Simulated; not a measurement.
# BaZrO3: pressure series

Start from BaZrO$_{3}$ in the cubic perovskite structure (space group Pm-3m, No. 221; a = 4.227 Å).

Cell and atoms are relaxed at each pressure.

Level of theory: DFT with PBE, PAW potentials and a 420 eV plane-wave cutoff, spin-orbit coupling left out.

Notes on the quantities. enthalpy: H = E + PV relative to the base's energy; electron mass: degenerate bands, along [100].

```
case                   enthalpy              electron mass     density  band gap
----------------  -------------  -------------------------  ----------  --------
base                          –  0.36, 0.36, 2.8 mₑ (at Γ)  6.08 g/cm³   3.18 eV
pressure −2 GPa   -0.19 eV/atom  0.36, 0.36, 2.9 mₑ (at Γ)  6.00 g/cm³   3.15 eV
pressure −1 GPa   -0.09 eV/atom  0.36, 0.36, 2.9 mₑ (at Γ)  6.04 g/cm³   3.16 eV
pressure 3 GPa    +0.28 eV/atom  0.36, 0.36, 2.8 mₑ (at Γ)  6.20 g/cm³   3.23 eV
pressure 7 GPa    +0.65 eV/atom  0.35, 0.35, 2.7 mₑ (at Γ)  6.34 g/cm³         ?
pressure 15 GPa   +1.35 eV/atom  0.34, 0.34, 2.6 mₑ (at Γ)  6.61 g/cm³   3.37 eV
pressure 30 GPa   +2.61 eV/atom  0.32, 0.32, 2.5 mₑ (at Γ)  7.03 g/cm³   3.49 eV
pressure 50 GPa   +4.19 eV/atom  0.31, 0.31, 2.4 mₑ (at Γ)  7.50 g/cm³   3.44 eV
pressure 75 GPa   +6.04 eV/atom                          ?  8.00 g/cm³   3.31 eV
pressure 100 GPa  +7.78 eV/atom  0.28, 0.28, 2.2 mₑ (at Γ)  8.43 g/cm³   3.13 eV
```

Task: Complete the table.

Result: 
- pressure 7 GPa, band gap: 3.28 eV
- pressure 75 GPa, electron mass: 0.29, 0.29, 2.3 mₑ (at Γ)

Load acts through the strain it causes; cell and atoms are relaxed under it. Effective masses come from finite differences of ±0.01 Å⁻¹. No phonon test of stability was made. No other phases were tried under pressure.
